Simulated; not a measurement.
A stack in vacuum: Ag-slab (√7×√7) on CaF2(111)-slab (2×2), started at parallel, shifted by (1/3,2/3) (with F of the lower layer towards Ag of the upper; layers strained to one cell); the local minimum reached from a spacing of 2.2 Å, and another start can end elsewhere.

Computed with PBE+D3(BJ) (plane waves to 420 eV, PAW). No spin–orbit coupling. Its k-point mesh 5×5×1, Fermi–Dirac width 0.05 eV. A dipole correction is on.

Predict its spacing, binding and band alignment.

The gap between facing atomic planes is 2.72 Å. The step of the vacuum level across the stack (top less bottom) comes out as +0.38 eV and the in-plane strain of Ag-slab against the same thin slab relaxed alone is -0.6 %. The interaction energy of the frozen layers is -29.6 meV/Å² and the interaction energy without the D3 term at this geometry is +2.5 meV/Å². The work functions of the lower and upper faces is 4.14 and 4.52 eV. The electron and hole barriers of CaF2(111)-slab, by shifting the isolated sheet's edges rigidly with the potential inside it is 2.61 and 4.27 eV and the work function of the free Ag-slab face is 4.48 eV. The electron barrier by the Schottky–Mott rule, from the layers frozen as in the stack is 3.19 eV.
